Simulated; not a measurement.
# Effect of Ge vacancy on Ge

Consider a 16-atom supercell of Ge in the diamond structure (space group Fd-3m, No. 227; a = 5.762 Å) at its relaxed geometry.

It is then changed as follows: a neutral Ge vacancy, atoms relaxed at fixed cell, starting from a slightly rattled geometry.

Computed with PBE, without spin-orbit coupling. Γ-centred 5×5×5 mesh, Fermi–Dirac width 0.05 eV.

The pressure goes from zero to -1.2 GPa and the largest displacement of a host atom from its site in the perfect cell comes out as 0.09 Å. The mean distance from the defect site to its nearest host atoms shrinks by 0.07 Å to 2.42 Å.

In so small a cell the defect repeats every few ångströms: this is an ordered compound, not a dilute defect. The defect cell is not spin-polarised.
